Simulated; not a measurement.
A run: MgO with a change (uniaxial strain ε_zz = +2.50 %); Kohn–Sham DFT with the PBE functional, run with PAW and 420 eV plane waves, scalar-relativistic without spin-orbit coupling.

Input:

Input:
```yaml
crystal:
  lattice:
    - [0, 2.1268671154, 2.1800387933]
    - [2.1268671154, 0, 2.1800387933]
    - [2.1268671154, 2.1268671154, 0]
  atoms:
    - { symbol: Mg, position: [0, 0, 0] }
    - { symbol: O, position: [0.5, 0.5, 0.5] }
basis: { ecutwfc: 420, ecutrho_ratio: 4, xc_grid: 2, fft_grid_basis: typed }
kpoints: { mp_grid: { grid: [13, 13, 13] } }
hamiltonian:
  xc: pbe
  dispersion: none
  pseudopotentials: { kind: paw }
scf: { occupations: { method: fermi_dirac, width: 0.05 }, convergence: { dr2_threshold: 0.0000000002 } }
relax: { f_tol: 0.005, max_steps: 50 }
output: { forces: true, stress: true }
checkpoint: { write: state.ck, write_every: 1000 }
```

Output (explanatory and most iteration lines left out):

```
Relaxation: its limit of steps is 50 (relax.max_steps)
Pseudopotential: Mg, paw, valence charge 10
Pseudopotential: O, paw, valence charge 6
Crystal: 2 atoms, lattice volume = 19.723 Å³
Basis set: ecut = 420 eV, 371 PW (Γ), exchange–correlation on 48×48×48 points (8 copies of the dense FFT grid, shifted against one another)
Bands: 12, of which v1, the nominal top of the filled ones, is band 8 counted from 1 (7 counted from 0)
Symmetry: 16 space group operations
Space group: I4/mmm (ITA 139), of the structure as read, at distance tolerance 2.7e-5 Å
k-points: 196 of 2197
Functional: x = pbe(κ = 0.804, μ = 0.2195149727645171), c = pbe(β = 0.06672455060314922)
SCF iter   1: F=—  HF=-2494.129795 eV  |F-HF|=—  |Δ(HF+E_count)|=         —  Δρ=7.99e-4  dr2=7.11e-5  ethr=1.77e-3  ⟨swp⟩=5.7  Hψ=13457  notcnv=0
SCF iter   2: F=—  HF=-2494.129913 eV  |F-HF|=—  |Δ(HF+E_count)|=   1.18e-4  Δρ=3.59e-4  dr2=9.25e-6  ethr=4.44e-7  ⟨swp⟩=2.8  Hψ=5889  notcnv=0
SCF 1 converged in 8 iterations: F = -2494.129952 eV  dr2 = 2.15e-11
relax step   1: F+E_penalty+E_count = -2494.12995173 eV  Δ(F+E_penalty+E_count) = +0.000e0 eV  max|allowed force component| = 6.508e-30 eV/Å  Δτ_max = 0.0000 Å  (8 SCF iters, accepted)
SCF converged after 8 iterations
Free energy (F): -2494.129952 eV
Internal energy: -2494.129952 eV  (E = F + TS)
E sigma→0 (E₀):  -2494.129952 eV
Fermi energy:    9.671979 eV
--- Forces (eV/Å), atoms counted from 1 ---
  atom   1  Mg    -0.00000000     0.00000000     0.00000000
  atom   2  O      0.00000000     0.00000000     0.00000000
--- Stress (GPa, compression-positive) ---
       -2.130827       0.000000       0.000000
        0.000000      -2.130827       0.000000
        0.000000       0.000000      -5.703897
  P = ⅓ Tr σ = -3.3219 GPa (-33.219 kbar)
--- Relaxed structure (1 steps of the walk, 1 accepted, 0 SCFs on fresh bases) ---
  atoms:
    - { symbol: Mg, position: [0.0, 0.0, 0.0] }
    - { symbol: O, position: [0.5, 0.5, 0.5] }
```

Stability against distortions was not tested. The cell was made from MgO in the rock salt structure (space group Fm-3m, No. 225) by this change: uniaxial strain ε_zz = +2.50 %.
